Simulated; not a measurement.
Take TlBr in the CsCl type structure (space group Pm-3m, No. 221; a = 3.8395 Å) as the base. Axes: x, y, z lie along the cube axes.

Structures relaxed with LDA, no spin-orbit coupling.

Base:

Simulated powder pattern, Cu Kα, λ = 1.54184 Å (kinematic, ideal powder, no thermal factors, no anomalous dispersion; the 8 strongest lines at most, above 2 %, up to 2θ = 90°):

```tsv
2θ (°)	I/Imax (%)	hkl
23.17	21	(100)
32.99	100	(110)
40.70	7.0	(111)
47.35	18	(200)
53.36	9.9	(210)
58.92	39	(211)
69.21	12	(220)
78.83	17	(310)
```

Modification: tensile biaxial strain of 0.50 % in the plane normal to [001], as in epitaxy on a mismatched substrate; the out-of-plane cell vector and the atoms relax.

After the change:

Simulated powder pattern, Cu Kα, λ = 1.54184 Å (kinematic, ideal powder, no thermal factors, no anomalous dispersion; the 8 strongest lines at most, above 2 %, up to 2θ = 90°):

| 2θ (°) | d (Å) | I/Imax (%) | hkl |
|---|---|---|---|
| 23.05 | 3.859 | 21 | (100) |
| 32.82 | 2.729 | 51 | (110) |
| 33.00 | 2.715 | 100 | (101) |
| 40.63 | 2.220 | 10 | (111) |
| 47.10 | 1.929 | 19 | (200) |
| 58.71 | 1.573 | 39 | (211) |
| 59.03 | 1.565 | 19 | (112) |
| 69.21 | 1.357 | 12 | (202) |

The indices refer to the base's conventional cell; one index is shown for lines that coincide. The space group is now P4/mmm (No. 123).

Whether these cells are dynamically stable was not tested.
